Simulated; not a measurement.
Worked example: relaxation of cell and atoms of TiCo (Pm-3m, 2 atoms in the cell).

Method: PBE, PAW files (plane waves).

```
TiCo
1.0
    2.95505     0.00000     0.00000
    0.00000     2.95505     0.00000
    0.00000     0.00000     2.95505
Ti Co
1 1
Direct
  0.00000   0.00000   0.00000
  0.50000   0.50000   0.50000
```
Moments meant for the start (each program seeds them in its own way; μB, in the order of the atoms Ti Co): 1.0 3.0.

Reference input (self-consistent single point, DFT, PBE, plane waves, PAW files): basis.ecutwfc = 420 eV; kpoints.mp_grid.grid = 8 8 8; hamiltonian.xc = pbe; hamiltonian.pseudopotentials = {kind: paw} (the program's default PAW files); magnetization.spin_polarized = true; scf.occupations.method = gaussian; scf.occupations.width = 0.1 eV. This run's input differs from it in these lines:

```diff
@@ -19,2 +19,4 @@
   occupations: { method: gaussian, width: 0.1 eV }
+relax:
+  cell: {}
 output:
```

The program printed (abridged):

```
   [... SCF lines of the steps left out ...]
relax step   1: F+E_penalty+E_count = -7626.60840036 eV  Δ(F+E_penalty+E_count) = +0.000e0 eV  max|allowed force component| = 2.367e-30 eV/Å  Δτ_max = 0.0000 Å  P = +6.072 GPa  Ω = 25.805 Å³  (14 SCF iters, dr2 threshold 1.00e-7 eV, accepted)
relax step   2: F+E_penalty+E_count = -7626.62430820 eV  Δ(F+E_penalty+E_count) = -1.591e-2 eV  max|allowed force component| = 5.128e-30 eV/Å  Δτ_max = 0.0000 Å  P = +0.652 GPa  Ω = 26.604 Å³  energy of the carried Pulay correction = -5.626e-4 eV  [...]
relax step   3: F+E_penalty+E_count = -7626.62445075 eV  Δ(F+E_penalty+E_count) = -1.425e-4 eV  max|allowed force component| = 4.766e-30 eV/Å  Δτ_max = 0.0000 Å  P = +0.029 GPa  Ω = 26.704 Å³  energy of the carried Pulay correction = -6.314e-4 eV  [...]
relax step   4: F+E_penalty+E_count = -7626.62504104 eV  Δ(F+E_penalty+E_count) = -5.903e-4 eV  max|allowed force component| = 7.330e-30 eV/Å  Δτ_max = 0.0000 Å  P = +0.015 GPa  Ω = 26.704 Å³  stress off target by 1.46e-2 GPa  SCF on the basis [...]
basis re-selected at this cell: Δ(F+E_penalty+E_count) = -5.903e-4 eV, ΔP = -0.014 GPa vs the last step
the relaxation is at rest under the 48 symmetry operations that the run kept from its start: a minimum is not shown …
the relaxation's final electronic state is not compared with the one that a single-point calculation of its input finds at the relaxed geometry …
Magnetization: 0.9345 μB (14.9672 up, 14.0328 down)
   [... lines left out ...]
Absolute magnetization: 1.1689 μB (∫|ρ↑−ρ↓|, with the PAW one-centre terms)
Free energy (F): -7626.625041 eV
Fermi energy:    16.469758 eV
   [... lines left out ...]
to start a new deck from the relaxed geometry:
  cell:  # Å, volume = 26.7035 Å³
    - [2.988979359409799, 4.012354050806741e-34, 3.209883240645393e-35]
    - [3.370377402677663e-34, 2.988979359409799, -6.419766481290786e-35]
    - [0.0, -6.419766481290786e-35, 2.988979359409799]
  atoms:
    - { symbol: Ti, position: [3.8590821339959835e-50, 3.94608828135269e-36, 4.073381451716356e-36] }
    - { symbol: Co, position: [0.5, 0.5, 0.5] }
```

The run converged. 

Summary of the result:
* **Free energy E − TS (on the zero of these files)**: -7626.6250 eV
* **Fermi level (on the code's own zero)**: 16.47 eV
* **Pressure**: 0.01 GPa
* **Size of the cell's spin moment**: 0.93 μB
* **Final cell**: a = 2.9890 Å, b = 2.9890 Å, c = 2.9890 Å, α = 90.00°, β = 90.00°, γ = 90.00°
* **Final volume per atom**: 13.35 Å³
* **Relaxation steps**: 4

The starting cell comes from a database of computed structures (which also holds hypothetical and non-ambient phases and stackings), without a prior relaxation at this level. Its lattice was rescaled by a random factor within 2.5 % of one. With one Co atom in the cell, the Co moments of all cells are parallel by construction; orders that need a larger cell were not tried. Some of the spin density points against the Co moment, so the absolute magnetization exceeds the net moment. The relaxation keeps the symmetry of its start, so its end need not be a minimum. The program's pressure includes its estimate of the finite-basis (Pulay) stress.

Keys are those of the program.
